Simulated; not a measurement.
Results of r²SCAN+rVV10 (plane waves, PAW) for cubic perovskite SrZrO3 (cubic high-temperature phase).

Run with plane-wave cutoff 560 eV, 8×8×8 k mesh, Fermi–Dirac smearing 0.01 eV, scalar-relativistic PAW data made under PBE.

Computed at the level's own relaxed cell.

Task: Give the computed band gap, smallest direct gap on the k points sampled and lattice constant a.

Result: 
band gap: 3.91 eV
smallest direct gap on the k points sampled: 4.21 eV
lattice constant a: 4.137 Å

Note: held by symmetry at 0 K, a high-temperature phase can be a saddle point.

Spin–orbit coupling is not included.

The computed numbers hold no vibrational or temperature effects.

The result took roughly 20 core-seconds.
